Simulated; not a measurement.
Starting structure for O2 on monolayer 1H WS2, one in a 3x3 cell, started at the site 'top S'.

Host crystal: monolayer 1H WS2, with a band gap (PBE, scalar-relativistic without spin-orbit coupling).

```yaml
crystal:
  lattice:
    - [9.56220, 0.00000, 0.00000]
    - [-4.78110, 8.28111, 0.00000]
    - [0.00000, 0.00000, 22.50000]
  atoms:
    - { symbol: W, position: [0.11111, 0.22222, 0.50000] }
    - { symbol: W, position: [0.11111, 0.55556, 0.50000] }
    - { symbol: W, position: [0.11111, 0.88889, 0.50000] }
    - { symbol: W, position: [0.44444, 0.22222, 0.50000] }
    - { symbol: W, position: [0.44444, 0.55556, 0.50000] }
    - { symbol: W, position: [0.44444, 0.88889, 0.50000] }
    - { symbol: W, position: [0.77778, 0.22222, 0.50000] }
    - { symbol: W, position: [0.77778, 0.55556, 0.50000] }
    - { symbol: W, position: [0.77778, 0.88889, 0.50000] }
    - { symbol: S, position: [0.22222, 0.11111, 0.56983] }
    - { symbol: S, position: [0.22222, 0.44444, 0.56983] }
    - { symbol: S, position: [0.22222, 0.77778, 0.56983] }
    - { symbol: S, position: [0.55556, 0.11111, 0.56983] }
    - { symbol: S, position: [0.55556, 0.44444, 0.56983] }
    - { symbol: S, position: [0.55556, 0.77778, 0.56983] }
    - { symbol: S, position: [0.88889, 0.11111, 0.56983] }
    - { symbol: S, position: [0.88889, 0.44444, 0.56983] }
    - { symbol: S, position: [0.88889, 0.77778, 0.56983] }
    - { symbol: S, position: [0.22222, 0.11111, 0.43017] }
    - { symbol: S, position: [0.22222, 0.44444, 0.43017] }
    - { symbol: S, position: [0.22222, 0.77778, 0.43017] }
    - { symbol: S, position: [0.55556, 0.11111, 0.43017] }
    - { symbol: S, position: [0.55556, 0.44444, 0.43017] }
    - { symbol: S, position: [0.55556, 0.77778, 0.43017] }
    - { symbol: S, position: [0.88889, 0.11111, 0.43017] }
    - { symbol: S, position: [0.88889, 0.44444, 0.43017] }
    - { symbol: S, position: [0.88889, 0.77778, 0.43017] }
    - { symbol: O, position: [0.22222, 0.11111, 0.66405] }
    - { symbol: O, position: [0.30066, 0.11111, 0.70850] }
```

These are PBE with D3(BJ) dispersion (plane waves to 420 eV, PAW) values and carry that method's errors.

Set-up: 29 atoms; mesh 2x2x1; 0.01 eV smearing; dipole correction on; 1 atoms held, the rest relaxed; no symmetry held; spin-polarised from one start with parallel moments (other orders not tried), no spin-orbit, no U. Held atoms (counted from 1): 5.

### Question
Which atoms move most when this structure relaxes, how far, and what energy is gained?

### Answer
the energy falls by 1.03 eV. The run ends with a moment of 2.0 μB a cell. At the end no host atom lies within bonding distance. In D3-corrected PBE it is, or lies within 0.03 eV of, the lowest of the starts that converged. Moves over a fifth of the largest (Å, atoms counted from 1):

| atom | Δx | Δy | Δz |
|---|---|---|---|
| O28 | 0.36 | 0.54 | 1.36 |
| O29 | 0.76 | 0.35 | 0.02 |

Path of the relaxation:

```tsv
step	E − E_final (eV)	largest force component (eV/Å)
1	1.032	3.444
3	0.237	1.635
6	0.024	0.159
9	0.012	0.149
13	0.008	0.008
15	0.006	0.061
18	0.001	0.140
20	0.000	0.005
```
